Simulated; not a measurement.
# ZnCo3C under a change: ↑↑↑↓↓↓ start, q = (0, 1/2, 1/2), 10 atoms

Take ZnCo₃C in the anti-perovskite structure (space group Pm-3m, No. 221; a = 3.684 Å; ferromagnetic; a cell from a computed database, its experimental status unchecked) as the base.

It is then changed as follows: the moments start antiparallel in the pattern ↑↑↑↓↓↓ in a 10-atom cell (cell doubled with q = (0, 1/2, 1/2) in the reciprocal basis of the base), and the cell is relaxed again.

Level of theory: PBEsol (plane waves to 420 eV, PAW, scalar-relativistic without spin-orbit coupling). Γ-centred 13×13×13 mesh, Fermi–Dirac width 0.05 eV.

| quantity | base | changed | shift |
|---|---|---|---|
| volume per atom | 10.00 Å³ | 10.00 Å³ | 0.00 Å³ |
| lattice parameter a | 368.4 pm | 368.4 pm | 0.0 pm |
| space group (of the atoms, moments ignored) | Pm-3m (No. 221) | Pm-3m (No. 221) | – |
| energy relative to the base (σ→0) (to 0.01 eV only: unlike meshes or grids) | 0.00 eV/atom | 0.00 eV/atom | 0.00 eV/atom |
| band gap | zero | zero | – |
| magnetic state | ferromagnetic | ferromagnetic | – |
| largest site moment | 0.34 μB | 0.34 μB | 0.00 μB |

Other magnetic orders, which the real material may have, were not ruled out. Whether these cells are dynamically stable was not tested. Seeded moments were not kept for ↑↑↑↓↓↓ start, q = (0, 1/2, 1/2), 10 atoms.

The program is an electronic-structure code.
